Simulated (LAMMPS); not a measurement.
One boundary with several potentials: a symmetric tilt boundary about [001] in Cu (fcc), boundary plane (830) of one grain on (8-30) of the other, Σ73.

The levels:
- EAM-type AlCu.eam.alloy: classical force field (static), pair style eam/alloy, file AlCu.eam.alloy (LAMMPS); Cai and Ye, Phys Rev B, 54, 8398-8410 (1996)
- EAM-type CuNi.eam.alloy: classical force field (static), pair style eam/alloy, file CuNi.eam.alloy (LAMMPS); Onat and Durukanoglu, J Phys Cond Matt, 26, 035404 (2014)
- EAM-type Cu_mishin1.eam.alloy: classical force field (static), pair style eam/alloy, file Cu_mishin1.eam.alloy (LAMMPS); Mishin, Phys Rev B, 63, 224106 (2001)
- EAM-type smf7: classical force field (static), pair style eam, the elements' _smf7.eam files (smf7) (LAMMPS); Foiles, Phys Rev B 32, 7685 (1985)
- EAM-type universal-3 set of Foiles, Baskes and Daw: classical force field (static), pair style eam, the elements' _u3.eam files (universal-3 set of Foiles, Baskes and Daw) (LAMMPS); Foiles et al, Phys Rev B, 33, 7983 (1986)

| potential | energy | excess volume | lattice constant |
|---|---|---|---|
| EAM-type AlCu.eam.alloy | 0.948 J/m² | 0.33 Å | 3.615 Å |
| EAM-type CuNi.eam.alloy | 0.947 J/m² | 0.33 Å | 3.615 Å |
| EAM-type Cu_mishin1.eam.alloy | 0.972 J/m² | 0.30 Å | 3.615 Å |
| EAM-type smf7 | 0.939 J/m² | 0.31 Å | 3.615 Å |
| EAM-type universal-3 set of Foiles, Baskes and Daw | 0.955 J/m² | 0.29 Å | 3.615 Å |
